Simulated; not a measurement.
Start of a relaxation of (SiC)9/(AlN)1 wurtzite (10-10) superlattice on GaN (SiC held in this type, which need not be the stable form):

```xyz
40
Lattice="3.2181 0.0000 0.0000 0.0000 5.2437 0.0000 0.0000 0.0000 26.0732" Properties=species:S:1:pos:R:3 pbc="T T T"
Si     0.0000     0.0000     0.0000
C      0.0000     1.9716     0.0000
Si     1.6091     2.6219     0.8679
C      1.6091     4.5935     0.8679
Si     1.6091     0.0000     2.6037
C      1.6091     1.9716     2.6037
Si     0.0000     2.6219     3.4715
C      0.0000     4.5935     3.4715
Si     0.0000     0.0000     5.2073
C      0.0000     1.9716     5.2073
Si     1.6091     2.6219     6.0752
C      1.6091     4.5935     6.0752
Si     1.6091     0.0000     7.8110
C      1.6091     1.9716     7.8110
Si     0.0000     2.6219     8.6789
C      0.0000     4.5935     8.6789
Si     0.0000     0.0000    10.4147
C      0.0000     1.9716    10.4147
Si     1.6091     2.6219    11.2826
C      1.6091     4.5935    11.2826
Si     1.6091     0.0000    13.0183
C      1.6091     1.9716    13.0183
Si     0.0000     2.6219    13.8862
C      0.0000     4.5935    13.8862
Si     0.0000     0.0000    15.6220
C      0.0000     1.9716    15.6220
Si     1.6091     2.6219    16.4899
C      1.6091     4.5935    16.4899
Si     1.6091     0.0000    18.2257
C      1.6091     1.9716    18.2257
Si     0.0000     2.6219    19.0936
C      0.0000     4.5935    19.0936
Si     0.0000     0.0000    20.8293
C      0.0000     1.9716    20.8293
Si     1.6091     2.6219    21.6972
C      1.6091     4.5935    21.6972
Al     1.6091     0.0000    23.4452
N      1.6091     1.9716    23.4452
Al     0.0000     2.6219    24.3253
N      0.0000     4.5935    24.3253
```

The numbers are results of PBE (plane waves to 420 eV, PAW), not measurements. Spin–orbit coupling is left out. Its k-point mesh 7×5×1, Fermi–Dirac width 0.01 eV.

Held fixed: cell quantities a, b, angles; free forces relaxed under 0.02 eV/Å.

Q: What does it relax into, and how much energy is released?

A: The energy falls by 0.689 eV, and the end has space group Pmn2_1, which the start had and the run cannot lower.

```xyz
40
Lattice="3.2181 0.0000 0.0000 0.0000 5.2437 0.0000 0.0000 0.0000 26.4999" Properties=species:S:1:pos:R:3 pbc="T T T"
Si     0.0000     0.0226     0.0063
C      0.0000     1.9432     0.0412
Si     1.6091     2.6000     0.8749
C      1.6091     4.5749     0.8304
Si     1.6091    -0.0048     2.6340
C      1.6091     1.9591     2.6698
Si     0.0000     2.6124     3.5242
C      0.0000     4.5791     3.4933
Si     0.0000    -0.0056     5.2847
C      0.0000     1.9589     5.3118
Si     1.6091     2.6149     6.1709
C      1.6091     4.5804     6.1462
Si     1.6091    -0.0060     7.9351
C      1.6091     1.9589     7.9579
Si     0.0000     2.6155     8.8187
C      0.0000     4.5806     8.7968
Si     0.0000    -0.0062    10.5847
C      0.0000     1.9589    10.6061
Si     1.6091     2.6157    11.4676
C      1.6091     4.5807    11.4462
Si     1.6091    -0.0064    13.2336
C      1.6091     1.9588    13.2555
Si     0.0000     2.6158    14.1172
C      0.0000     4.5807    14.0944
Si     0.0000    -0.0069    15.8814
C      0.0000     1.9585    15.9061
Si     1.6091     2.6163    16.7677
C      1.6091     4.5808    16.7405
Si     1.6091    -0.0095    18.5281
C      1.6091     1.9573    18.5590
Si     0.0000     2.6171    19.4183
C      0.0000     4.5809    19.3825
Si     0.0000    -0.0219    21.1774
C      0.0000     1.9530    21.2219
Si     1.6091     2.6444    22.0460
C      1.6091     4.5651    22.0111
Al     1.6091     0.0796    23.8526
N      1.6091     2.0749    23.7740
Al     0.0000     2.7015    24.6996
N      0.0000     4.6967    24.7782
```
